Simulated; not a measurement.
# rock-salt YAs (0 0 1) on zinc-blende GaAs (0 0 1) (film strained to the substrate, faces as cut)

A periodic stack without vacuum, rock-salt YAs (0 0 1) on zinc-blende GaAs (0 0 1) (film strained to the substrate, faces as cut): substrate slab As5Ga6, film As4Y4, surface cells [[1, 0], [1, 1]] and [[1, 0], [1, 1]], film strained by -1.4 and -1.4 %, faces Ga/Ga and AsY/AsY as cut (like faces can put a slab off its formula).

The start was prepared with a machine-learned potential, and the result is one local minimum, with the in-plane cell held and forces under 0.04 eV/Å; the film can end far from its bulk form.

Method: PBE (plane waves to 420 eV, PAW). Scalar-relativistic, without spin–orbit coupling; the runs are not spin-polarised; PBE gaps are too small against experiment. Its k-point mesh 8×8×1, Fermi–Dirac width 0.05 eV.

| Property | Result |
|---|---|
| interface area | 16.5 Å² |
| period | 27.26 Å |
| gaps between the outermost planes at the two interfaces | 2.34 and 2.57 Å |
| Ga–Y contacts across the interfaces within 1.22 times the sum of covalent radii | 4, mean 3.51 Å |
| As–Ga contacts across the interfaces within 1.22 times the sum of covalent radii | 2, mean 2.58 Å |
| As–Y contacts across the interfaces within 1.22 times the sum of covalent radii | 1, mean 3.10 Å |
| estimate of the barrier | withheld, since the Fermi level falls at or inside a band of the host, which a slab this thin can't settle |

```yaml
crystal:
  lattice:
    - [4.06281, 0.00001, -0.01576]
    - [0.00018, 4.06286, 0.01420]
    - [0.56485, 1.78327, 27.26767]
  atoms:
    - { symbol: As, position: [0.95690, 0.51416, 0.07662] }
    - { symbol: As, position: [0.93339, 0.40513, 0.29529] }
    - { symbol: As, position: [0.44567, 0.95445, 0.18982] }
    - { symbol: As, position: [0.91109, 0.30793, 0.50795] }
    - { symbol: As, position: [0.41824, 0.85623, 0.40086] }
    - { symbol: Ga, position: [0.95162, 0.97900, 0.13605] }
    - { symbol: Ga, position: [0.45910, 0.09472, 0.05713] }
    - { symbol: Ga, position: [0.92480, 0.88071, 0.34798] }
    - { symbol: Ga, position: [0.43954, 0.42936, 0.24263] }
    - { symbol: Ga, position: [0.76149, 0.78587, 0.55731] }
    - { symbol: Ga, position: [0.42369, 0.33181, 0.45355] }
    - { symbol: As, position: [0.49228, 0.20455, 0.74851] }
    - { symbol: As, position: [0.02920, 0.75404, 0.64297] }
    - { symbol: As, position: [0.46715, 0.10061, 0.96290] }
    - { symbol: As, position: [0.97886, 0.65416, 0.85671] }
    - { symbol: Y, position: [0.99104, 0.70354, 0.74994] }
    - { symbol: Y, position: [0.52159, 0.25358, 0.64387] }
    - { symbol: Y, position: [0.96733, 0.59836, 0.96292] }
    - { symbol: Y, position: [0.47904, 0.15519, 0.85484] }
```
